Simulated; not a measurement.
Take Ca in the fcc (Cu type) structure (space group Fm-3m, No. 225; a = 5.5264 Å) as the base. Axes: x, y, z lie along the cube axes.

All numbers come from PBE, scalar-relativistic without spin-orbit coupling, earlier PAW set.

For the base:

- Shortest interatomic distance: 3.908 Å
- Band gap: zero

Now apply this change: a free-standing slab of 4 layers (4 atoms, 1 a layer) is cut normal to [111], with 15 Å of vacuum and the in-plane cell held at bulk.

### Question
What does the calculation give for the change of the spacing d23 from its bulk value of 3.191 Å after the change?

### Answer
The change of the spacing d23 from its bulk value of 3.191 Å is -0.3 %.

### Question
What happens to the shortest interatomic distance?

### Answer
The shortest interatomic distance drops by 0.0723 Å to 3.835 Å.

### Question
What does the calculation give for the excess energy per area of both faces after the change?

### Answer
The excess energy per area of both faces (slab less bulk energy over the cell's area: twice a surface energy) comes out as 0.94 J/m² (uncertain by up to 0.05 J/m²).

### Question
How does this affect the change of the spacing d12 from its bulk value of 3.191 Å?

### Answer
The change of the spacing d12 from its bulk value of 3.191 Å is -2.8 %.

### Question
What happens to the band gap?

### Answer
The band gap is still zero.

The excess energy carries the mismatch between the slab's and the bulk's meshes. Whether these cells are dynamically stable was not tested.
